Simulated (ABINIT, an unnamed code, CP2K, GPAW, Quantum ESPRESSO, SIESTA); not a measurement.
# AuAl₂ (P1, 3 atoms in the cell) computed with different codes at matched settings

Self-consistent single point.

```
CELL_PARAMETERS angstrom
      0.00000     3.00000     3.00000
      3.00000     0.00000     3.00000
      3.00000     3.00000     0.00000
ATOMIC_POSITIONS crystal
  Al 0.25701 0.24589 0.24321
  Al 0.75180 0.74539 0.75208
  Au 0.99119 0.00872 0.00470
```

All programs got the same cell, k-point mesh and kind of occupations (in the unnamed code's words: kpoints.mp_grid.grid = 8 8 8; scf.occupations.method = gaussian; scf.occupations.width = 0.0073 Ry); potentials, basis and cutoffs are each program's usual ones.

| code | model | pressure (GPa) | largest force (eV/Å) | k-points | cutoff |
|---|---|---|---|---|---|
| ABINIT | PBE, norm-conserving pseudopotentials (PseudoDojo nc-sr-05 PBE standard) | 3.27 | 0.546 | 260 | 38 Ha |
| unnamed code | PBE, PAW files | 3.39 | 0.540 | 260 | 30.9 Ry |
| GPAW | PBE, GPAW PAW datasets PBE (gpaw-data 1.0.1) | 3.87 | 0.559 | 260 | 600 eV |
| Quantum ESPRESSO | PBE, GBRV 1.5 ultrasoft (PBE) pseudopotentials | 3.37 | 0.542 | 260 | 40 Ry |
| SIESTA | GGA PBE, numerical atomic orbitals DZP, PseudoDojo PBE standard norm-conserving potentials (rewritten from UPF to PSML) | 3.84 | 0.582 | 296 | grid 400 Ry |
| CP2K | PBE, GPW, DZVP-MOLOPT-SR-GTH basis, GTH-PBE potentials (GTH_POTENTIALS) | 4.88 | 0.568 | 260 | grid 500 Ry |

Size of the force on each atom (eV/Å): Sizes of forces hide their directions.

| code | Al1 | Al2 | Au3 |
|---|---|---|---|
| ABINIT | 0.350 | 0.227 | 0.546 |
| unnamed code | 0.345 | 0.225 | 0.540 |
| GPAW | 0.357 | 0.233 | 0.559 |
| Quantum ESPRESSO | 0.346 | 0.226 | 0.542 |
| SIESTA | 0.372 | 0.243 | 0.582 |
| CP2K | 0.359 | 0.239 | 0.568 |

The spread over the programs that give each value: pressure within 1.61 GPa; largest force within 0.042 eV/Å.

The starting cell has typed, rounded lattice constants, without a prior relaxation at this level. Its atoms were displaced at random from the sites of space group no. 225. On the unnamed code's run: Spin-orbit coupling is off. In the base run, with a pressure of about 3 GPa the cell is away from its equilibrium volume at this level.

Task: Why do the programs differ, and what cannot be compared?

Result: Differences of this kind can come from the potentials, where these differ, and from what each basis and cutoff leave unconverged. The valence holds different numbers of electrons (ABINIT 25, the unnamed code 25, GPAW 17, Quantum ESPRESSO 17, SIESTA 25, CP2K 17). The zero of total energies and Fermi levels follows the potentials and each program's conventions, so they are not compared here. SIESTA and CP2K use small atom-centred bases, whose incompleteness enters pressures, forces and empty levels differently from a plane-wave cutoff. The unnamed code's pressure is given at a fixed set of plane waves, as the other plane-wave codes print theirs; with its correction for the finite basis it is 3.43 GPa. The unnamed code's smearing width was typed in Ry to four decimals, so it matches the others to a few per cent. The programs reduce the same mesh by symmetry to different extents, which changes the work and not the result. In the pressure, CP2K (by 1.50) lies more than 1 GPa from the median of the plane-wave programs.

Left out of this page: FLEUR (not drawn, or without a comparable value).

Keys are those of the unnamed code.
